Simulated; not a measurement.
For rock-salt CdS (model structure) (like a known high-pressure phase), rVV10 (plane waves, PAW) gives:

| Property | Value |
|---|---|
| lattice constant a | 5.524 Å |
| enthalpy of formation | -0.580 eV/atom |

**Question.** What does r²SCAN+rVV10 (PAW) give for the same quantities?

**Answer.** 
- lattice constant a: 5.428 Å (drops by 1.7 %)
- formation enthalpy: -0.748 eV/atom (moves by -0.168 eV/atom)

Changes are worked out from the printed values.

Unless a cell is named, each level is at its own relaxed cell (rVV10 21.07, r²SCAN+rVV10 19.99 Å³/atom).

The program's density-functional and Hartree–Fock values are scalar-relativistic unless marked +SOC, with PAW data made under PBE.

A model structure was made by putting elements into a prototype or built by hand; it is no filed structure, need not be a known phase, and can be a saddle point held by its symmetry.
